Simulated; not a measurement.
The reference is PbTiO3 (space group P4mm, No. 99).

```xyz
5
Lattice="3.8604 0.0000 0.0000 0.0000 3.8604 0.0000 0.0000 0.0000 4.2601" Properties=species:S:1:pos:R:3 pbc="T T T"
Ti     1.9302     1.9302     1.9847
Pb     0.0000     0.0000     0.0255
O      1.9302     1.9302     3.7462
O      1.9302     0.0000     1.6077
O      0.0000     1.9302     1.6077
```

Cartesian axes are those of the cell as printed.

The values are results of PBEsol/PAW, no SOC, not measurements.

Base values:

| Item | Value |
|---|---|
| Smallest direct gap | 2.36 eV |
| Gap character | indirect, X → Z |
| Volume per atom | 12.70 Å³ |

Modification: biaxial strain +4.00 %, plane normal [001], relaxed out of plane (Cartesian); in-plane vectors clamped, the third vector and the atoms free.

Q: What happens to the in-plane stress, smallest direct gap, gap character and volume per atom?

A: The mean in-plane stress (compression positive) comes out as -7.6 GPa; the smallest direct gap falls by 0.66 eV (2.36 eV → 1.70 eV); the gap character goes from indirect, X → Z to indirect, X → Γ; the volume per atom goes up by 0.04 Å³, from 12.70 Å³ to 12.74 Å³.

With Pb present, leaving out spin-orbit coupling can change the band edges. No phonon test of stability was made. The final runs are not spin-polarised.
